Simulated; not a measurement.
Structure of amorphous B$_{50}$C$_{10}$H$_{20}$ (periodic cell):

```xyz
80
Lattice="8.1899 -0.2068 0.2911 -0.2068 8.1870 0.1301 0.2911 0.1301 8.0929" Properties=species:S:1:pos:R:3 pbc="T T T"
B      5.8077     3.2352     0.3705
B      2.6033     6.5358     6.3670
B      4.3775     0.6097     4.4698
B      7.4580     6.2775     1.6473
B      1.0902     6.0961     6.9909
B      6.7652     2.0216     3.1475
B      2.9754     7.5499     4.8310
B      1.1197     1.2030     5.7471
B      7.8933     4.4360     1.8459
B      7.4237     1.3323     1.6669
B      5.7398     5.0142     6.1587
B      6.2789     0.4418     0.5151
B      7.5127     3.5584     7.3874
B      2.4371     2.0132     2.2052
B      5.5305     7.8409     5.2094
B      7.6358     6.8400     3.2660
B      6.9292     3.0503     1.7533
B      7.3237     2.1461     8.2672
B      4.0102     5.4880     6.4706
B      5.7199     1.8532     7.4950
B      6.0834     1.2435     4.5491
B      7.8901     6.8811     6.9859
B      0.9536     4.9134     2.8217
B      7.1730     7.9091     4.5708
B      2.0073     2.1567     3.8999
B      6.3387     2.4351     5.9241
B      0.8621     4.4818     7.6403
B      3.3156     0.7861     5.7385
B      2.4930     6.1739     0.9579
B      7.2882     3.8957     3.5124
B      1.0536     1.1071     1.3796
B      4.4327     0.7173     0.6931
B      8.1204     0.5701     3.0301
B      3.0920     8.1086     8.1660
B      6.3566     4.9135     7.7260
B      1.7578     7.6117     3.5782
B      2.2071     3.7333     2.8477
B      4.9403     6.0659     5.0418
B      0.8386     5.6251     0.7428
B      7.8758     5.0174     6.7131
B      3.6399     2.2395     4.5641
B      0.5544     7.3143     8.2166
B      7.6275     2.5768     4.6259
B      2.2417     1.1231     7.0291
B      3.9703     1.3527     7.2477
B      6.0019     6.7003     3.9213
B      7.0494     3.9909     5.5215
B      4.2172     2.5889     0.5145
B      4.7994     1.7340     3.2159
B      6.0005     4.9054     4.2957
C      6.0987     5.8874     0.7529
C      0.8746     2.5163     4.9226
C      3.5856     6.5795     7.7125
C      3.3576     6.0120     5.0520
C      0.8080     6.3577     3.5076
C      1.5453     0.8473     2.9313
C      8.0137     8.0434     5.9490
C      1.5004     0.1277     0.2432
C      3.9645     1.6646     1.8440
C      7.0620     7.3004     8.4017
H      4.6535     6.8176     7.8019
H      1.7467     3.6857     7.5321
H      7.5628     0.5738     6.3663
H      4.4708     2.8852     3.6505
H      5.3193     7.0864     3.0033
H      5.2439     5.9966     1.4308
H      1.1959     3.3917     5.4980
H      1.7472     7.7630     4.9313
H      3.8867     3.0886     5.3764
H      0.7361     6.0627     4.5695
H      3.0489     6.4153     1.9945
H      1.5205     2.3674     1.2580
H      5.6063     7.7685     6.4013
H      2.7909     2.1890     7.4293
H      5.0086     4.3308     3.9404
H      3.3641     3.3556     0.2010
H      3.3263     4.1839     2.7355
H      2.8594     5.2782     4.4211
H      5.6382     3.4409     1.6271
H      3.8473     4.3176     6.6492
```

These are PBE-D3(BJ), scalar-relativistic without spin-orbit coupling (plane waves to 420 eV, PAW) values and carry that method's errors.

Preparation: random packing, a CHGNet melt and quench, and a DFT relaxation. The hot cell started wider than the set density and was brought back towards it in steps. It is the lowest in DFT energy of 2 quenches. It is a model cell: composition and starting density were chosen by hand, and all elements were melted together. The geometry includes D3(BJ) dispersion. A short ab initio anneal came between quench and relaxation. Its density started from a set value of 2.23 and ended at 2.09 g/cm³. Cooling (nominally 610 K/ps over its main leg) ran many orders faster than in experiment, which tends to leave more defects and strain. One small periodic cell is one sample of the glass; other quenches scatter about these values. Volume and shape were free in the relaxation. On a 2×2×2 Γ-centred mesh force components of up to 0.25 eV/Å stay, since the relaxation ran on one k-point at (1/4, 1/4, 1/4).

Bonds are counted up to B-B 2.08 Å, B-C 1.90 Å, B-H 1.42 Å, C-C 1.72 Å, C-H 1.32 Å, H-H 0.90 Å.

Give the coordination numbers, mean bond lengths and angles.


| Property | Result |
|---|---|
| Mean coordination of B | 5.68 (1 with 3, 5 with 4, 10 with 5, 27 with 6, 7 with 7) |
| Mean coordination of C | 4.40 (6 with 4, 4 with 5) |
| Mean coordination of H | 1.20 (16 with 1, 4 with 2) |
| Mean B-B bond | 1.812 Å (spread 0.090 Å, 115 counted) |
| Mean B-C bond | 1.619 Å (spread 0.049 Å, 36 counted) |
| Mean B-H bond | 1.261 Å (spread 0.071 Å, 18 counted) |
| Mean C-H bond | 1.100 Å (spread 0.009 Å, 6 counted) |
| Bond angle at B | mean 99.6°, spread 29.6° |
| Bond angle at C | mean 105.1°, spread 21.0° |
